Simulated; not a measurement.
A periodic model of partly ordered In8Ga8Zn8O32 on rock-salt TiN (001): Atoms 1 to 64 are the crystal's; the lateral cell is the crystal's, and c was relaxed. No test for moments was run.

```yaml
crystal:
  lattice:
    - [8.49380, 0.00000, 0.00000]
    - [0.00000, 8.49380, 0.00000]
    - [0.00000, 0.00000, 19.44391]
  atoms:
    - { symbol: N, position: [0.23537, 0.01467, 0.02128] }
    - { symbol: N, position: [0.98594, 0.26758, 0.02164] }
    - { symbol: N, position: [0.23670, 0.51421, 0.02026] }
    - { symbol: N, position: [0.98734, 0.76501, 0.02004] }
    - { symbol: N, position: [0.73541, 0.01867, 0.02217] }
    - { symbol: N, position: [0.48635, 0.26725, 0.02251] }
    - { symbol: N, position: [0.73582, 0.51508, 0.01910] }
    - { symbol: N, position: [0.48397, 0.76164, 0.01950] }
    - { symbol: N, position: [0.23524, 0.26418, 0.12673] }
    - { symbol: N, position: [0.98478, 0.01457, 0.12626] }
    - { symbol: N, position: [0.23505, 0.76420, 0.12558] }
    - { symbol: N, position: [0.98544, 0.51454, 0.12547] }
    - { symbol: N, position: [0.73465, 0.26436, 0.12633] }
    - { symbol: N, position: [0.48540, 0.01429, 0.12749] }
    - { symbol: N, position: [0.73489, 0.76466, 0.12499] }
    - { symbol: N, position: [0.48463, 0.51379, 0.12603] }
    - { symbol: N, position: [0.23343, 0.01311, 0.23904] }
    - { symbol: N, position: [0.98353, 0.26338, 0.23942] }
    - { symbol: N, position: [0.23359, 0.51263, 0.23952] }
    - { symbol: N, position: [0.98393, 0.76310, 0.23797] }
    - { symbol: N, position: [0.73411, 0.01319, 0.23767] }
    - { symbol: N, position: [0.48383, 0.26293, 0.23944] }
    - { symbol: N, position: [0.73354, 0.51242, 0.23827] }
    - { symbol: N, position: [0.48385, 0.76178, 0.23826] }
    - { symbol: N, position: [0.23223, 0.26238, 0.34396] }
    - { symbol: N, position: [0.98338, 0.01443, 0.34267] }
    - { symbol: N, position: [0.23354, 0.76132, 0.34366] }
    - { symbol: N, position: [0.98257, 0.51232, 0.34524] }
    - { symbol: N, position: [0.73148, 0.26117, 0.34447] }
    - { symbol: N, position: [0.48267, 0.01186, 0.34496] }
    - { symbol: N, position: [0.73266, 0.76083, 0.34162] }
    - { symbol: N, position: [0.48214, 0.50972, 0.34227] }
    - { symbol: Ti, position: [0.98757, 0.02157, 0.01121] }
    - { symbol: Ti, position: [0.23551, 0.26592, 0.01672] }
    - { symbol: Ti, position: [0.98952, 0.51154, 0.01076] }
    - { symbol: Ti, position: [0.23407, 0.76548, 0.02253] }
    - { symbol: Ti, position: [0.48608, 0.02169, 0.02203] }
    - { symbol: Ti, position: [0.73587, 0.27287, 0.01272] }
    - { symbol: Ti, position: [0.48208, 0.50702, 0.00365] }
    - { symbol: Ti, position: [0.73869, 0.75840, 0.01638] }
    - { symbol: Ti, position: [0.98349, 0.26612, 0.13002] }
    - { symbol: Ti, position: [0.23368, 0.01589, 0.12930] }
    - { symbol: Ti, position: [0.98242, 0.76330, 0.12836] }
    - { symbol: Ti, position: [0.23571, 0.51252, 0.12937] }
    - { symbol: Ti, position: [0.48634, 0.26720, 0.12931] }
    - { symbol: Ti, position: [0.73653, 0.01551, 0.12738] }
    - { symbol: Ti, position: [0.48758, 0.75950, 0.12832] }
    - { symbol: Ti, position: [0.73420, 0.51392, 0.12950] }
    - { symbol: Ti, position: [0.98342, 0.01476, 0.23696] }
    - { symbol: Ti, position: [0.23434, 0.26268, 0.23663] }
    - { symbol: Ti, position: [0.98443, 0.51221, 0.23617] }
    - { symbol: Ti, position: [0.23366, 0.76276, 0.23487] }
    - { symbol: Ti, position: [0.48406, 0.01456, 0.23516] }
    - { symbol: Ti, position: [0.73308, 0.26191, 0.23662] }
    - { symbol: Ti, position: [0.48264, 0.50970, 0.23711] }
    - { symbol: Ti, position: [0.73416, 0.76365, 0.23535] }
    - { symbol: Ti, position: [0.98235, 0.26490, 0.34763] }
    - { symbol: Ti, position: [0.23536, 0.01169, 0.35007] }
    - { symbol: Ti, position: [0.98425, 0.75973, 0.34853] }
    - { symbol: Ti, position: [0.23099, 0.51138, 0.34960] }
    - { symbol: Ti, position: [0.48217, 0.26089, 0.35692] }
    - { symbol: Ti, position: [0.72876, 0.01273, 0.35572] }
    - { symbol: Ti, position: [0.48249, 0.76052, 0.34761] }
    - { symbol: Ti, position: [0.73281, 0.51097, 0.34520] }
    - { symbol: In, position: [0.96575, 0.06399, 0.75332] }
    - { symbol: In, position: [0.74729, 0.75513, 0.49698] }
    - { symbol: In, position: [0.18813, 0.37464, 0.70024] }
    - { symbol: In, position: [0.25176, 0.78014, 0.77604] }
    - { symbol: In, position: [0.13953, 0.99564, 0.62493] }
    - { symbol: In, position: [0.87732, 0.55224, 0.67219] }
    - { symbol: In, position: [0.13565, 0.67770, 0.52570] }
    - { symbol: In, position: [0.23435, 0.24807, 0.50820] }
    - { symbol: Ga, position: [0.73323, 0.02858, 0.89854] }
    - { symbol: Ga, position: [0.47764, 0.50629, 0.48095] }
    - { symbol: Ga, position: [0.29481, 0.04361, 0.88439] }
    - { symbol: Ga, position: [0.70700, 0.04572, 0.59226] }
    - { symbol: Ga, position: [0.83845, 0.38076, 0.50883] }
    - { symbol: Ga, position: [0.72745, 0.76930, 0.77775] }
    - { symbol: Ga, position: [0.52466, 0.11331, 0.75421] }
    - { symbol: Ga, position: [0.50767, 0.50904, 0.80888] }
    - { symbol: Zn, position: [0.37526, 0.88516, 0.50356] }
    - { symbol: Zn, position: [0.16333, 0.40525, 0.86071] }
    - { symbol: Zn, position: [0.84457, 0.39440, 0.85268] }
    - { symbol: Zn, position: [0.98753, 0.76954, 0.89185] }
    - { symbol: Zn, position: [0.97434, 0.01862, 0.47266] }
    - { symbol: Zn, position: [0.54731, 0.33997, 0.63690] }
    - { symbol: Zn, position: [0.49091, 0.76332, 0.90519] }
    - { symbol: Zn, position: [0.49343, 0.73268, 0.63607] }
    - { symbol: O, position: [0.98253, 0.25986, 0.45690] }
    - { symbol: O, position: [0.73291, 0.54837, 0.80094] }
    - { symbol: O, position: [0.71141, 0.01460, 0.79569] }
    - { symbol: O, position: [0.52075, 0.33430, 0.74839] }
    - { symbol: O, position: [0.49254, 0.72675, 0.44776] }
    - { symbol: O, position: [0.24257, 0.23931, 0.91749] }
    - { symbol: O, position: [0.23676, 0.82557, 0.89421] }
    - { symbol: O, position: [0.50268, 0.74228, 0.80122] }
    - { symbol: O, position: [0.99900, 0.53036, 0.91248] }
    - { symbol: O, position: [0.73788, 0.26375, 0.57566] }
    - { symbol: O, position: [0.32722, 0.04233, 0.78795] }
    - { symbol: O, position: [0.73765, 0.79767, 0.91423] }
    - { symbol: O, position: [0.55818, 0.10489, 0.65996] }
    - { symbol: O, position: [0.50249, 0.01114, 0.91871] }
    - { symbol: O, position: [0.96336, 0.01234, 0.91593] }
    - { symbol: O, position: [0.27364, 0.52732, 0.79150] }
    - { symbol: O, position: [0.24763, 0.49980, 0.45716] }
    - { symbol: O, position: [0.97552, 0.77572, 0.44659] }
    - { symbol: O, position: [0.91006, 0.56873, 0.55337] }
    - { symbol: O, position: [0.73858, 0.99578, 0.44730] }
    - { symbol: O, position: [0.46905, 0.28471, 0.45294] }
    - { symbol: O, position: [0.70450, 0.74428, 0.68186] }
    - { symbol: O, position: [0.70772, 0.50948, 0.45221] }
    - { symbol: O, position: [0.57243, 0.88091, 0.55939] }
    - { symbol: O, position: [0.48149, 0.51541, 0.90968] }
    - { symbol: O, position: [0.01007, 0.28659, 0.79712] }
    - { symbol: O, position: [0.73533, 0.25050, 0.91511] }
    - { symbol: O, position: [0.28015, 0.79548, 0.66923] }
    - { symbol: O, position: [0.90047, 0.94816, 0.56962] }
    - { symbol: O, position: [0.97259, 0.81257, 0.78859] }
    - { symbol: O, position: [0.22734, 0.01846, 0.44973] }
    - { symbol: O, position: [0.49260, 0.52231, 0.57951] }
```

These are PBE, scalar-relativistic without spin-orbit coupling (plane waves to 420 eV, PAW) values and carry that method's errors.

The film was packed at random, melted and quenched on the CHGNet potential while the crystal's atoms were held, annealed with the faces free, and all was then relaxed with DFT. O and N atoms were pushed apart under 1.9 Å during the dynamics, to hinder bonds among them. The hot cell started wider than the set density and was brought back towards it in steps. It is the lowest in DFT energy of 8 quenches. It is a model cell: composition and starting density were chosen by hand. No dispersion term was used.

Neighbours within N-N 1.70 Å, N-Ti 2.50 Å, N-In 2.56 Å, N-Ga 2.32 Å, N-Zn 2.32 Å, N-O 1.64 Å, Ti-Ti 3.12 Å, Ti-In 3.12 Å, Ti-Ga 2.90 Å, Ti-Zn 2.90 Å, Ti-O 2.49 Å, In-In 3.12 Å, In-Ga 2.90 Å, In-Zn 2.90 Å, In-O 2.66 Å, Ga-Ga 2.68 Å, Ga-Zn 2.68 Å, Ga-O 2.32 Å, Zn-Zn 2.68 Å, Zn-O 2.42 Å, O-O 1.58 Å count as bonded. Two cations that share two anions don't count as bonded, nor two that share one unless they lie closer than Ti-Ti 3.04 Å, Ti-In 3.04 Å, Ti-Ga 2.82 Å, Ti-Zn 2.82 Å, In-In 3.04 Å, In-Ga 2.82 Å, In-Zn 2.82 Å, Ga-Ga 2.61 Å, Ga-Zn 2.61 Å, Zn-Zn 2.61 Å.

Problem. Which bonds join crystal and film, and how many per nm² of interface (two interfaces a cell)?

Solution. Ti-O: 15 (10.4 per nm²), N-Zn: 1 (0.7 per nm²).

Problem. Give the coordination and bond lengths of the film's atoms.

Solution. 
The mean coordination of In by anions comes out as 3.62 (3 with 2, 2 with 3, 1 with 4, 1 with 6, 1 with 7); 5 close contacts or bonds to cations besides and the mean coordination of Ga by anions comes out as 4.50 (4 with 4, 4 with 5). The mean coordination of Zn by anions comes out as 4.38 (1 with 3, 4 with 4, 2 with 5, 1 with 6); 1 close contacts or bonds to cations besides and the mean coordination of O comes out as 3.56 (14 with 3, 18 with 4). The mean Ga-O bond comes out as 1.945 Å (spread 0.066 Å, 36 counted) and the mean Zn-O bond is 2.061 Å (spread 0.081 Å, 34 counted). The mean In-O bond is 2.286 Å (spread 0.102 Å, 29 counted) and the mean In-In close contact comes out as 3.023 Å (spread 0.066 Å, 2 counted). The bond angle at In is mean 102.2°, spread 27.9°. The bond angle at Ga is mean 107.7°, spread 22.5°, the bond angle at Zn comes out as mean 107.2°, spread 24.8° and the bond angle at O is mean 110.1°, spread 16.7°.
